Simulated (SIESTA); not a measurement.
SIESTA is run on NaMg₆Cr (Amm2, 8 atoms in the cell), and the run fails. The aim is a self-consistent single point with DFT, GGA PBEsol, numerical atomic orbitals TZP, PseudoDojo PBEsol standard norm-conserving potentials (rewritten from UPF to PSML).

This input was run:

```
# files in the folder: Na.psml Mg.psml Cr.psml (PseudoDojo PBEsol standard)
SystemName  NaMg6Cr
SystemLabel siesta

NumberOfAtoms                8
NumberOfSpecies              3
%block ChemicalSpeciesLabel
  1 11 Na
  2 12 Mg
  3 24 Cr
%endblock ChemicalSpeciesLabel
LatticeConstant              1.0 Bohr
%block LatticeVectors
     9.804942263    0.000000000    0.000000000
     0.000000000    6.133417942   10.479440319
     0.000000000   -6.133417942   10.479440319
%endblock LatticeVectors
AtomicCoordinatesFormat      Ang
%block AtomicCoordinatesAndAtomicSpecies
     2.594276000   -0.000000000    9.248309573  1
     2.594276000    1.624000939    6.469247225  2
     2.594276000   -1.624000939    6.469247225  2
     0.000000000    1.551687523    4.605854699  2
     0.000000000   -1.551687523    4.605854699  2
     0.000000000    0.000000000    7.368169695  2
     0.000000000   -0.000000000    1.898550875  2
     2.594276000    0.000000000    3.698503098  3
%endblock AtomicCoordinatesAndAtomicSpecies

XC.functional                GGA
XC.authors                   PBEsol
PAO.BasisSize                6-31G
PAO.EnergyShift              0.01 Ry
MeshCutoff                   400 Ry
%block kgrid.MonkhorstPack
    3   0   0  0.5
    0   3   0  0.5
    0   0   3  0.5
%endblock kgrid.MonkhorstPack
OccupationFunction           FD
ElectronicTemperature        0.1 eV
Spin                         polarized
%block DM.InitSpin
  1 +0.00
  2 +0.00
  3 +0.00
  4 +0.00
  5 +0.00
  6 +0.00
  7 +0.00
  8 +3.00
%endblock DM.InitSpin

MaxSCFIterations             150
SCF.Mixer.Method             Broyden
SCF.Mixer.Weight             0.1
SCF.Mixer.History            6
SCF.DM.Tolerance             1.0E-04
Diag.ParallelOverK           true
WriteForces                  true
Charge.Mulliken              end
```

Output, abridged:

```
reinit: Reading from file input.fdf

reinit: System Name: NaMg6Cr
reinit: System Label: siesta

NOTE on units for spin output:
{S} is the spin magnetic moment, in units of the Bohr magneton,
assuming a g-factor for the electron spin of exactly 2.
The spin magnetic moment is then numerically equal to the charge inbalance,
in units of electrons, between the spin-up and -down channels.

size_name: Incorrect basis-size option specified, active options are:
  SZ or MINIMAL
  SZP, SZSP, SZ1P, SZP1
  DZ
  DZP, DZSP, DZP1, DZ1P or STANDARD
  DZDP, DZP2, DZ2P
  TZ
  TZP, TZSP, TZP1, TZ1P
  TZDP, TZP2, TZ2P
  TZTP, TZP3, TZ3P

Stopping Program from Node:    0
Stopping Program from Node:    0
```

Q: Read the log: what does the program object to, and what is the fix?

A: The fault is the value 6-31G of PAO.BasisSize, which the program does not know: it names a Gaussian basis set, not a size of SIESTA's numerical atomic orbitals. The key takes a closed list of words, and names differ between codes. To fix it, use one of the words that the key accepts. The program stopped before any SCF iteration.

The sound input it was made from differs as follows (other fixes are possible):
```diff
-PAO.BasisSize                6-31G
+PAO.BasisSize                TZP
```

With that input, the run converged in 19 iterations: free energy E − TS -13335.0368 eV; Fermi level (on the code's own zero) -3.20 eV; pressure -1.12 GPa; largest force (vector length) 0.155 eV/Å; size of the cell's spin moment 4.48 μB (DFT, GGA PBEsol, numerical atomic orbitals TZP, PseudoDojo PBEsol standard norm-conserving potentials (rewritten from UPF to PSML)).

On the sound input: the starting cell comes from a database of computed structures (which also holds hypothetical and non-ambient phases and stackings), without a prior relaxation at this level. Its lattice was rescaled by a random factor within 2.5 % of one. With one magnetic atom in the cell only a parallel order is possible. Values carry the incompleteness of an atom-centred basis. Without a gap this mesh is coarse (it stands for a supercell whose shortest vector is 16 Å).
